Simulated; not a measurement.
Consider the energy change from cell B to cell A (net 3 H added and 3 O added, other atoms rearranged, in a slab cell with four atoms a plane). Reaction: cell B + 3 OH (gas) → cell A. The sign is products less reactants.

Cell A: a (0001) slab of SiC with its four bilayers stacked ABCB, as in 4H, on the in-plane lattice of the 2H (wurtzite, P6₃mc) crystal, 44 atoms, hexagonal cell of 6.18 Å (33.1 Å²), symmetry Cm within 0.02 Å, 11.4 Å thick under 16 Å of vacuum, in-plane vectors held at the crystal's; planes from bottom to top: H4 | C4 | Si4 | C4 | Si4 | C4 | Si4 | C4 | Si4 | H4O4, its two faces unlike (dipole correction applied); added, foreign or displaced atoms, above the top plane and below the bottom plane: four times CH bound through C to 3 Si at 1.88 Å; four times SiHO bound through Si to 3 C at 1.88–1.89 Å; spin state with PBE: run without spin, k-point mesh 4×4×1.
```
CELL_PARAMETERS angstrom
      6.18387     0.00000     0.00000
      3.09194     5.35539     0.00000
      0.00000     0.00000    27.42307
ATOMIC_POSITIONS crystal
  C  0.00473 0.99046 0.33333
  Si 0.17140 0.15711 0.35509
  C  0.00473 0.49046 0.33333
  Si 0.17140 0.65711 0.35509
  C  0.50473 0.99046 0.33333
  Si 0.67140 0.15712 0.35509
  C  0.50473 0.49046 0.33333
  Si 0.67140 0.65712 0.35509
  C  0.17140 0.15709 0.42417
  Si 0.33807 0.32375 0.44745
  C  0.17140 0.65709 0.42417
  Si 0.33807 0.82375 0.44745
  C  0.67140 0.15709 0.42417
  Si 0.83807 0.32376 0.44745
  C  0.67140 0.65709 0.42417
  Si 0.83807 0.82376 0.44745
  C  0.33807 0.32374 0.51677
  Si 0.17142 0.15703 0.53982
  C  0.33807 0.82374 0.51677
  Si 0.17142 0.65703 0.53982
  C  0.83807 0.32374 0.51677
  Si 0.67142 0.15703 0.53982
  C  0.83807 0.82374 0.51677
  Si 0.67142 0.65703 0.53982
  C  0.17209 0.15566 0.60910
  Si 0.00618 0.98751 0.63145
  C  0.17209 0.65566 0.60910
  Si 0.00618 0.48751 0.63145
  C  0.67209 0.15566 0.60910
  Si 0.50617 0.98753 0.63145
  C  0.67209 0.65566 0.60910
  Si 0.50617 0.48753 0.63145
  H  0.00476 0.99036 0.29300
  H  0.00476 0.49036 0.29300
  H  0.50476 0.99038 0.29300
  H  0.50476 0.49038 0.29300
  O  0.01797 0.96405 0.69210
  H  0.93743 0.12630 0.70832
  O  0.01797 0.46405 0.69210
  H  0.93743 0.62630 0.70832
  O  0.51785 0.96424 0.69210
  H  0.43721 0.12662 0.70829
  O  0.51785 0.46424 0.69210
  H  0.43721 0.62662 0.70829
```

Cell B: a (0001) slab of SiC with its four bilayers stacked ABCB, as in 4H, on the in-plane lattice of the 2H (wurtzite, P6₃mc) crystal, 38 atoms, hexagonal cell of 6.18 Å (33.1 Å²), symmetry Cm within 0.02 Å, 11.5 Å thick under 16 Å of vacuum, in-plane vectors held at the crystal's; planes from bottom to top: H4 | C4 | Si4 | C4 | Si4 | C4 | Si4 | C4 | Si4 | O | H, its two faces unlike (dipole correction applied); added, foreign or displaced atoms, above the top plane and below the bottom plane: four times CH bound through C to 3 Si at 1.88 Å; SiHO bound through Si to 3 C at 1.88 Å; three times Si bound to 3 C at 1.89 Å; spin state with PBE: parallel moments, net moment 3.0 μB a cell, k-point mesh 4×4×1.
```
CELL_PARAMETERS angstrom
      6.18387     0.00000     0.00000
      3.09194     5.35539     0.00000
      0.00000     0.00000    27.42307
ATOMIC_POSITIONS crystal
  C  0.99685 0.00309 0.33295
  Si 0.16358 0.16983 0.35463
  C  0.99688 0.50310 0.33285
  Si 0.16361 0.66963 0.35465
  C  0.49685 0.00313 0.33285
  Si 0.66338 0.16985 0.35465
  C  0.49683 0.50308 0.33283
  Si 0.66350 0.66975 0.35457
  C  0.16362 0.16986 0.42371
  Si 0.33016 0.33639 0.44715
  C  0.16365 0.66957 0.42373
  Si 0.33013 0.83654 0.44696
  C  0.66333 0.16989 0.42373
  Si 0.83030 0.33637 0.44696
  C  0.66349 0.66973 0.42364
  Si 0.83017 0.83642 0.44693
  C  0.33016 0.33640 0.51667
  Si 0.16348 0.16972 0.53951
  C  0.33003 0.83666 0.51625
  Si 0.16327 0.67014 0.53933
  C  0.83044 0.33627 0.51625
  Si 0.66391 0.16950 0.53933
  C  0.83018 0.83641 0.51616
  Si 0.66350 0.66973 0.53906
  C  0.16274 0.16897 0.60912
  Si 0.99748 0.00375 0.63198
  C  0.16209 0.67283 0.60866
  Si 0.99648 0.50418 0.63091
  C  0.66657 0.16834 0.60865
  Si 0.49794 0.00271 0.63091
  C  0.66335 0.66959 0.60836
  Si 0.49661 0.50286 0.63099
  H  0.99682 0.00306 0.29262
  H  0.99708 0.50304 0.29252
  H  0.49680 0.00332 0.29252
  H  0.49671 0.50296 0.29251
  O  0.00917 0.01533 0.69241
  H  0.93176 0.93795 0.71080
```

Reference: an isolated OH molecule (doublet) in a box of 11 × 11 × 13 Å.

Plane-wave PAW calculations with the program, its default PAW set, cutoff 420 eV, 500 eV for r2SCAN. The structures are at rest with PBE, within the held lattices; other levels are single points on them. HSE06 runs on coarser k-point meshes, mended by the PBE difference between the two meshes. Neutral cells; Fermi-Dirac smearing of at most 0.05 eV in the solids, energies taken to zero width. The lattices are those relaxed with PBE, so at other levels the solids can be strained, which adds to the spread. Larger cells are relaxed from a start prepared with the learned potential CHGNet, on a coarser mesh till forces fall under 0.03 eV/Å, which some starts already meet. A dispersion term (D3(BJ), or D4 for r2SCAN) was computed beside these levels and is taken off wherever the name lacks it. The PAW files were made for PBE and serve at the other functionals too. Space groups of crystals are read within 0.01 Å. No zero-point or thermal terms. Cells are local rest points, mostly with their start's symmetry. Spin states are those reached from the starting moments, not proven ground states. Values are for these cell sizes. Cell A has symmetry Cm within 0.02 Å and got no random move, so less symmetric positions, which may lie lower, weren't tried. Cell B has symmetry Cm within 0.02 Å and got no random move, so less symmetric positions, which may lie lower, weren't tried.

Q: What is the computed value (HSE06)?

A: -16.52 eV, for cell B + 3 OH (gas) → cell A.

Q: How does the value move with the functional?

A: 
```csv
Level,value (eV),less HSE06
PBE,-16.56,-0.04
r2SCAN,-16.82,-0.30
```

The levels shown span 0.30 eV, from r2SCAN (-16.82) to HSE06 (-16.52).
